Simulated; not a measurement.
Time series of an NVE run of InSb (zinc blende), cell In32Sb32, with the crystal as the starting point [in the run: it stayed crystalline; density 5.23 g/cm³, volume +10 % from the start crystal's]. These are PBE (plane waves, PAW) values, run at the Γ point only, and carry that method's errors. Free energies are counted from the first row's. On the run's last frame a denser k-mesh moved the forces by 0.041 eV/Å rms, the static pressure by -0.61 GPa and the free energy by -62 meV/atom, which is about how far such values are converged.

| t (fs) | F − F0 (eV) | E_kin (eV) | P (GPa) |
|---|---|---|---|
| 0.0 | 0.000 | 2.538 | -0.11 |
| 60.0 | 0.258 | 2.281 | -0.06 |
| 120.0 | 0.226 | 2.312 | -0.13 |
| 180.0 | 0.433 | 2.106 | -0.11 |
| 240.0 | 0.065 | 2.474 | -0.12 |
| 300.0 | 0.113 | 2.425 | -0.09 |
| 360.0 | 0.280 | 2.259 | -0.08 |
| 420.0 | 0.337 | 2.203 | -0.11 |
| 480.0 | 0.201 | 2.338 | -0.17 |
| 540.0 | 0.278 | 2.261 | -0.12 |
| 600.0 | 0.099 | 2.440 | -0.11 |
| 660.0 | 0.177 | 2.362 | -0.09 |
| 720.0 | 0.227 | 2.312 | -0.12 |
| 780.0 | 0.576 | 1.963 | -0.14 |
| 840.0 | 0.192 | 2.347 | -0.15 |
| 900.0 | -0.004 | 2.543 | -0.12 |
| 960.0 | 0.180 | 2.360 | -0.05 |
| 1020.0 | 0.165 | 2.374 | -0.08 |
| 1080.0 | 0.360 | 2.179 | -0.10 |
| 1140.0 | 0.180 | 2.358 | -0.15 |
| 1200.0 | 0.351 | 2.189 | -0.12 |
| 1260.0 | 0.062 | 2.477 | -0.13 |
| 1320.0 | 0.527 | 2.013 | -0.05 |
| 1380.0 | 0.031 | 2.507 | -0.16 |
| 1440.0 | 0.387 | 2.152 | -0.09 |
| 1500.0 | -0.121 | 2.660 | -0.12 |
| 1560.0 | 0.467 | 2.073 | -0.06 |
| 1620.0 | -0.119 | 2.656 | -0.14 |
| 1680.0 | 0.675 | 1.864 | -0.10 |
| 1740.0 | 0.205 | 2.333 | -0.20 |
| 1800.0 | 0.282 | 2.257 | -0.09 |
| 1860.0 | 0.009 | 2.530 | -0.10 |
| 1920.0 | 0.246 | 2.293 | -0.08 |
| 1980.0 | 0.149 | 2.390 | -0.10 |
| 2040.0 | 0.344 | 2.195 | -0.12 |
| 2100.0 | 0.268 | 2.271 | -0.13 |
| 2160.0 | 0.262 | 2.277 | -0.10 |
| 2220.0 | 0.273 | 2.266 | -0.10 |
| 2280.0 | 0.191 | 2.347 | -0.12 |
| 2340.0 | 0.049 | 2.489 | -0.10 |
| 2400.0 | 0.145 | 2.394 | -0.09 |
| 2460.0 | 0.214 | 2.325 | -0.10 |
| 2520.0 | 0.429 | 2.110 | -0.11 |
| 2580.0 | 0.188 | 2.351 | -0.15 |
| 2640.0 | 0.409 | 2.130 | -0.12 |
| 2700.0 | 0.079 | 2.460 | -0.10 |
| 2760.0 | 0.038 | 2.501 | -0.06 |
| 2820.0 | 0.158 | 2.380 | -0.08 |
| 2880.0 | 0.410 | 2.129 | -0.11 |
| 2940.0 | 0.116 | 2.422 | -0.14 |
| 3000.0 | 0.557 | 1.982 | -0.10 |
| 3060.0 | -0.009 | 2.547 | -0.12 |
| 3120.0 | 0.186 | 2.353 | -0.09 |

Estimate the mean temperature and pressure of the run and judge its energy conservation.

With 3N − 3 = 189 degrees of freedom, T = 2⟨E_kin⟩/((3N − 3)k_B) = 284 K over all steps; mean pressure -0.11 GPa; F + E_kin drifts by 0.00 meV/atom per ps, negligible against the kinetic energy.
